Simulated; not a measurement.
Structure of amorphous Si₂₄O₅₁In₂ (periodic cell):

```
In2O51Si24
1.0
   10.44037     0.00000     0.00000
    0.00000    10.44037     0.00000
    0.00000     0.00000    10.44037
Si O In
24 51 2
Direct
  0.26018   0.35101   0.21873
  0.24428   0.88829   0.59702
  0.07466   0.21362   0.41439
  0.81492   0.00623   0.73756
  0.99526   0.75003   0.29549
  0.56449   0.68852   0.13961
  0.07653   0.53198   0.13260
  0.69017   0.75682   0.86461
  0.53646   0.44217   0.28400
  0.58603   0.15918   0.71403
  0.19942   0.96261   0.32815
  0.94043   0.60783   0.80015
  0.41200   0.38675   0.72841
  0.69062   0.04772   0.49618
  0.42420   0.69090   0.73822
  0.05506   0.66304   0.55478
  0.79265   0.27201   0.34023
  0.25624   0.25852   0.93424
  0.10036   0.11402   0.70917
  0.74684   0.11202   0.08187
  0.73415   0.88415   0.26132
  0.48260   0.06851   0.95650
  0.18894   0.69599   0.93383
  0.34153   0.86492   0.10289
  0.33342   0.37447   0.86552
  0.20774   0.28812   0.35897
  0.41685   0.34551   0.22859
  0.17196   0.56299   0.01230
  0.50866   0.05810   0.80402
  0.94948   0.29867   0.36791
  0.99762   0.66296   0.16689
  0.96405   0.45623   0.82083
  0.87905   0.85148   0.30540
  0.11121   0.80869   0.57993
  0.65707   0.96902   0.36748
  0.33362   0.32319   0.61277
  0.13256   0.21033   0.83978
  0.99162   0.65040   0.41319
  0.34732   0.14139   0.96913
  0.60079   0.14128   0.02844
  0.46971   0.51955   0.40018
  0.62606   0.73120   0.00396
  0.97262   0.42052   0.11116
  0.85790   0.14518   0.97821
  0.05619   0.70578   0.85183
  0.21475   0.00706   0.69844
  0.41546   0.73764   0.15810
  0.77885   0.95833   0.59121
  0.76945   0.17639   0.45979
  0.21129   0.82207   0.02590
  0.16681   0.55991   0.57642
  0.28131   0.95570   0.46064
  0.09016   0.07627   0.33893
  0.56980   0.53376   0.16036
  0.56276   0.10250   0.56930
  0.08095   0.19227   0.57160
  0.74582   0.96235   0.12661
  0.30099   0.97437   0.20916
  0.32433   0.68671   0.85704
  0.45226   0.92819   0.01276
  0.20599   0.29636   0.08037
  0.65424   0.75255   0.24922
  0.54844   0.30810   0.74299
  0.93338   0.63824   0.64788
  0.67462   0.37823   0.33315
  0.43706   0.53967   0.69245
  0.56992   0.73983   0.76511
  0.80080   0.64819   0.85701
  0.76093   0.89706   0.83800
  0.73831   0.14420   0.75017
  0.19058   0.49182   0.23986
  0.77914   0.20109   0.20418
  0.36244   0.79295   0.63571
  0.12871   0.82819   0.30097
  0.96751   0.04058   0.74677
  0.30307   0.46630   0.48251
  0.93707   0.31778   0.94985
```

Methods: PBE, scalar-relativistic without spin-orbit coupling; r2SCAN, scalar-relativistic without spin-orbit coupling; HSE06, scalar-relativistic without spin-orbit coupling. Neutral PBE cell, which sets geometry, pressure and energy: sampling: a 2×2×2 Γ-centred mesh; Fermi-Dirac width 0.02 eV; no spin polarisation. Exact exchange is cut at the faces of this 10 Å cell, which leaves hybrid gaps a finite-size error.

The cell was made by melting and quenching with the CHGNet potential and then relaxed with DFT. O atoms were pushed apart during the dynamics, to hinder bonds among them. The hot cell started wider than the set density and was brought back towards it in steps. It is the lowest in DFT energy of 2 quenches. It is a model cell: composition and starting density were chosen by hand, and all elements were melted together. No dispersion term was used. The simulated quench is rapid and tends to freeze in more defects than a deposited or slowly cooled glass has. Values belong to this one cell and scatter from quench to quench. The volume was free in the relaxation, at fixed shape.

Task: Give the pressure and the spacing of the highest filled and lowest empty levels.

Result: 
The pressure on a 2×2×2 Γ-centred mesh comes out as -0.09 GPa. The largest force and stress component on that mesh (the relaxation ran on the zone centre alone) comes out as 0.02 eV/Å and 2.3 GPa, the level gap on a 2×2×2 Γ-centred mesh (PBE) is 3.63 eV and the level gap at the zone centre (PBE) is 3.64 eV. The level gap at the zone centre (r2SCAN) is 4.23 eV and the level gap at the zone centre (HSE06) comes out as 5.41 eV.

Task: At PBE and the zone centre, how localised are the states just below and above the Fermi level (participation number: the atoms over which a state spreads)?

Result: The highest filled state is spread over 8.3 atoms' worth, largest on O32, with weights by element (charge in smoothed Voronoi cells) O 0.96, Si 0.03, In 0.01. The lowest empty state is spread over 10.3 atoms' worth, largest on In77, with weights by element (charge in smoothed Voronoi cells) O 0.56, In 0.32, Si 0.12.

At PBE the highest filled state is localised (a band-tail or defect state), and the lowest empty one, with about a third of its weight on the two In atoms, is partly localised too.

Cut-offs for bonds: Si-Si 2.60 Å, Si-O 1.90 Å, Si-In 2.78 Å, O-O 1.58 Å, O-In 2.50 Å, In-In 3.12 Å. Two cations that share two anions don't count as bonded, nor two that share one unless they lie closer than Si-Si 2.38 Å, Si-In 2.71 Å, In-In 3.04 Å.

Added carriers, by PBE, scalar-relativistic without spin-orbit coupling on the zone centre alone. Charged cells keep the cell fixed and stand in a uniform background, with no image correction, at a width of 0.01 eV; where the count is odd the moment is locked at 1 μB, unless the neutral cell bore moments. Each starts from the undistorted neutral geometry alone. PBE's self-interaction favours spread-out carriers, so it can miss traps that a hybrid finds.

Task: What happens at PBE when the cell takes an extra electron and the atoms relax?

Result: Relaxation lowers the charged cell by 0.67 eV. The largest moves are In77 0.93 Å, O37 0.16 Å, O32 0.16 Å, O72 0.16 Å. The level that holds the added charge spreads over 3.5 atoms' worth, most on In77 (weight 0.50): a localised (trapped) carrier, which neighbours of that atom can share. No bond crosses its cut-off with a change of over 0.15 Å (metal-metal contacts aside). Made neutral again at that geometry, the cell lies +1.16 eV from the neutral start.

Task: What happens at PBE when the cell takes a hole and the atoms relax?

Result: Relaxation lowers the charged cell by 0.08 eV. The largest moves are In77 0.11 Å, O64 0.10 Å, O43 0.07 Å, O32 0.07 Å. The level that was emptied spreads over 12.2 atoms' worth, most on O32 (weight 0.15): a partly localised carrier. No bond crosses its cut-off with a change of over 0.15 Å (metal-metal contacts aside). Made neutral again at that geometry, the cell lies +0.13 eV from the neutral start.
